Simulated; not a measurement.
Start from a 16-atom supercell of GeSe in the GeS type structure (space group Pnma, No. 62; layered, stacked along the Cartesian x axis) at its relaxed geometry.

```
GeSe
1.0
   10.96143     0.00000     0.00000
    0.00000     3.87567    -4.43211
    0.00000     3.87567     4.43211
Ge Se
8 8
Direct
  0.12324   0.06806   0.18194
  0.12324   0.56806   0.68194
  0.37676   0.06806   0.68194
  0.37676   0.56806   0.18194
  0.87676   0.93194   0.81806
  0.87676   0.43194   0.31806
  0.62324   0.93194   0.31806
  0.62324   0.43194   0.81806
  0.85451   0.87575   0.37425
  0.85451   0.37575   0.87425
  0.64549   0.87575   0.87425
  0.64549   0.37575   0.37425
  0.14549   0.12425   0.62575
  0.14549   0.62425   0.12575
  0.35451   0.12425   0.12575
  0.35451   0.62425   0.62575
```

All numbers come from plane-wave PAW DFT at the PBE-D3(BJ) level (unnamed code 420 eV), scalar-relativistic without spin-orbit coupling.

For the base:

The pressure is 0.0 GPa.

Now apply this change: one Ge atom is replaced by Cd, atoms relaxed at fixed cell, starting from a slightly rattled geometry.

What does the calculation give for the shift of the substituted atom off its lattice site, pressure and largest displacement of a host atom from its site in the perfect cell after the change?

The shift of the substituted atom off its lattice site is 0.21 Å; the pressure goes from zero to 0.5 GPa; the largest displacement of a host atom from its site in the perfect cell amounts to 0.22 Å.

Other magnetic orders, which the real material may have, were not ruled out. The cell is small, so the values are those of an ordered compound at a high defect concentration; dilute-limit values will differ. Seeded moments were not kept for Cd on a Ge site. The defect cell is spin-polarised and ends with 0.0 μB. The program warned that a D3 coordination switch lies within reach, so dispersion energies are less smooth here.
